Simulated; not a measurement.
# Response to strain in Mo

Start from Mo in the bcc (W type) structure (space group Im-3m, No. 229; a = 3.161 Å; relaxed with 0.1 eV smearing). Axes: x, y, z lie along the cube axes.

Strains are applied to the cell and any free atomic positions relax.

Level of theory: PBE, no spin-orbit coupling.

Notes on the quantities. pressure: mean of the normal stresses, compression positive; energy relative to the base: free energy F.

```csv
case,pressure,energy relative to the base,volume per atom
base,0.0 GPa,0 meV/atom,15.79 Å³
uniaxial strain ε_zz = −3.00 %,8.5 GPa,+22 meV/atom,15.32 Å³
uniaxial strain ε_zz = −2.50 %,7.0 GPa,+15 meV/atom,15.40 Å³
uniaxial strain ε_zz = −2.00 %,___,___,15.48 Å³
uniaxial strain ε_zz = −0.50 %,1.3 GPa,+0.6 meV/atom,15.72 Å³
uniaxial strain ε_zz = +0.50 %,-1.3 GPa,+0.6 meV/atom,15.87 Å³
uniaxial strain ε_zz = +1.00 %,-2.5 GPa,+2.2 meV/atom,15.95 Å³
uniaxial strain ε_zz = +1.50 %,-3.7 GPa,+4.9 meV/atom,16.03 Å³
uniaxial strain ε_zz = +2.00 %,-4.9 GPa,+8.7 meV/atom,16.11 Å³
uniaxial strain ε_zz = +3.00 %,-7.1 GPa,+19 meV/atom,16.27 Å³
```

What belongs in the blanks?


- uniaxial strain ε_zz = −2.00 %, pressure: 5.5 GPa
- uniaxial strain ε_zz = −2.00 %, energy relative to the base: +9.4 meV/atom

No phonon test of stability was made. All final runs are without spin polarisation.
